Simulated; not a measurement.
Consider a 20-atom cell of (Sb,Bi)2Se3 started in the stibnite structure, site fractions Sb 0.875, Bi 0.125, short-range order +0.09 in the first shell of the mixed sites (0 is random, a negative value favours unlike neighbours), space group Pm at the end. Its start:

```
CELL_PARAMETERS angstrom
      0.00000     4.01871     0.00000
      0.00000     0.00000    11.70077
     12.34634     0.00000     0.00000
ATOMIC_POSITIONS crystal
  Sb 0.75000 0.03809 0.14032
  Bi 0.25000 0.96191 0.85968
  Sb 0.25000 0.53809 0.35968
  Sb 0.75000 0.46191 0.64032
  Sb 0.25000 0.32959 0.03381
  Sb 0.75000 0.67041 0.96619
  Sb 0.75000 0.82959 0.46619
  Sb 0.25000 0.17041 0.53381
  Se 0.75000 0.12753 0.94835
  Se 0.25000 0.87247 0.05165
  Se 0.25000 0.62753 0.55165
  Se 0.75000 0.37247 0.44835
  Se 0.25000 0.19210 0.20533
  Se 0.75000 0.80790 0.79467
  Se 0.75000 0.69210 0.29467
  Se 0.25000 0.30790 0.70533
  Se 0.75000 0.05410 0.62735
  Se 0.25000 0.94590 0.37265
  Se 0.25000 0.55410 0.87265
  Se 0.75000 0.44590 0.12735
```

Values marked by level come from PBE+D3(BJ) (plane waves to 420 eV, PAW); PBE+D3(BJ) with spin-orbit coupling (plane waves to 420 eV, PAW). Geometries and values that name no level are of the first. Values not marked SOC have no spin–orbit coupling. Its k-point mesh 6×2×2, Fermi–Dirac width 0.01 eV.

Predict the alloy's volume, bond lengths and gap.


- volume per atom: 26.62 Å³
- Sb–Se bonds: 2.889 Å on average, from 2.632 to 3.140 (39)
- Bi–Se bonds: 2.916 Å on average, from 2.745 to 3.050 (5)
- check of the structure type: not passed: over a tenth of the atoms count other neighbours than the ideal type within 1.2 times their shortest bond (scaled by covalent radii), so no mixing enthalpy is given
- PBE gap: 0.80 eV from a search of the zone, 0.93 eV on the k-point mesh alone
- PBE+SOC gap on the k-point mesh alone: 0.82 eV (no search of the zone, so it compares with the 0.93 eV: spin–orbit coupling lowers the gap)
